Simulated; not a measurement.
Consider KNiF$_{3}$ in the cubic perovskite structure (space group Pm-3m, No. 221; a = 4.001 Å; ferromagnetic).

The values are results of PBEsol (plane waves to 420 eV, PAW, no spin-orbit coupling), not measurements.

Base values:

The band gap is 0.44 eV, the magnetic state is ferromagnetic and the largest site moment comes out as 1.67 μB.

The change: the two Ni moments start antiparallel in a 10-atom cell (cell doubled with q = (1/2, 1/2, 1/2) in the reciprocal basis of the base), and the cell is relaxed again.

Starting cell:

```
CELL_PARAMETERS angstrom
     -4.00128    -4.00128     0.00000
     -4.00128     0.00000    -4.00128
      0.00000    -4.00128    -4.00128
ATOMIC_POSITIONS crystal
  K  0.00000 0.00000 0.00000
  K  0.50000 0.50000 0.50000
  Ni 0.75000 0.75000 0.75000
  Ni 0.25000 0.25000 0.25000
  F  0.00000 0.00000 0.50000
  F  0.50000 0.50000 0.00000
  F  0.00000 0.50000 0.00000
  F  0.50000 0.00000 0.50000
  F  0.50000 0.00000 0.00000
  F  0.00000 0.50000 0.50000
```

The run started spin-polarised.

What happens to the band gap, energy relative to the base, gap character, magnetic state and largest site moment?

The band gap rises by 0.876 eV (0.44 eV → 1.31 eV); the energy decreases by 49 meV/atom; the gap character (in this cell's own zone, which can be folded) is indirect, Γ → X; the magnetic state becomes antiferromagnetic (moments cancel) (base: ferromagnetic); the largest site moment falls by 0.18 μB (1.67 μB → 1.49 μB).

Other magnetic orders, which the real material may have, were not ruled out. Whether these cells are dynamically stable was not tested. No Hubbard U is applied. The ferromagnet's gap joins edges of opposite spin (a spin-flip gap); in the antiferromagnet both spin channels have the same gap. Many cubic perovskites are stable only at high temperature; tilts and polar distortions were not tested.

The program is a first-principles code.
